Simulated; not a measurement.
As on the Nb site in NbAs (I4_1md)

Calculation: PBE, PAW (plane waves to 420 eV). Set-up: 72-site cell; 4×4×3 shifted k-points; start: the Nb site; not converged in cell size; the relaxation kept the symmetry of the starting site; flagged in the runs: a host that isn't quite at rest in this cell.

Neighbours after relaxation, in Å: of the As atom: As 2.58, As 2.58, As 2.58, As 2.58, Nb 2.85, Nb 2.85.

Formation energies E_f are those of the neutral cell. Chemical conditions: As-rich (Δμ(As) = 0.00 eV, Δμ(Nb) = -1.39 eV; only phases computed here count, gases as isolated molecules at 0 K); Nb-rich (Δμ(As) = -1.39 eV, Δμ(Nb) = 0.00 eV; only phases computed here count, gases as isolated molecules at 0 K). Reference phases: As: rhombohedral As, Nb: bcc Nb.

| charge | moment (μB) | largest move off a lattice site (Å) | E_f, As-rich (eV) | E_f, Nb-rich (eV) |
|---|---|---|---|---|
| 0 | not spin-polarised | 0.68 | 2.27 | 5.04 |

Flagged in the runs: a host that isn't quite at rest in this cell.

All states together cost very roughly 40 core-minutes.
